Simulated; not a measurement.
TeO₂ (P4₁2₁2, No. 92) was calculated with PBEsol (PAW).

Numerical settings: plane-wave cutoff 520 eV, 8×8×6 k mesh (along the axes of the cell as run), Fermi–Dirac smearing 0.01 eV, scalar-relativistic PAW data made under PBE.

Cell (relaxed at this level):

```yaml
crystal:
  lattice:
    - [4.83794, 0.00000, 0.00000]
    - [0.00000, 4.83794, 0.00000]
    - [0.00000, 0.00000, 7.47035]
  atoms:
    - { symbol: Te, position: [0.97912, 0.97912, 0.50000] }
    - { symbol: Te, position: [0.52088, 0.47912, 0.75000] }
    - { symbol: Te, position: [0.02088, 0.02088, 0.00000] }
    - { symbol: Te, position: [0.47912, 0.52088, 0.25000] }
    - { symbol: O, position: [0.74958, 0.85838, 0.30727] }
    - { symbol: O, position: [0.64162, 0.24958, 0.55727] }
    - { symbol: O, position: [0.25042, 0.14162, 0.80727] }
    - { symbol: O, position: [0.35838, 0.75042, 0.05727] }
    - { symbol: O, position: [0.24958, 0.64162, 0.44273] }
    - { symbol: O, position: [0.14162, 0.25042, 0.19273] }
    - { symbol: O, position: [0.75042, 0.35838, 0.94273] }
    - { symbol: O, position: [0.85838, 0.74958, 0.69273] }
```

Give the computed band gap, smallest direct gap on the k points sampled and Γ–Γ gap.


* **band gap**: 2.88 eV
* **smallest direct gap on the k points sampled**: 2.97 eV
* **Γ–Γ gap**: 3.50 eV

Spin–orbit coupling is not included.

The program is a quantum-chemistry and plane-wave code.
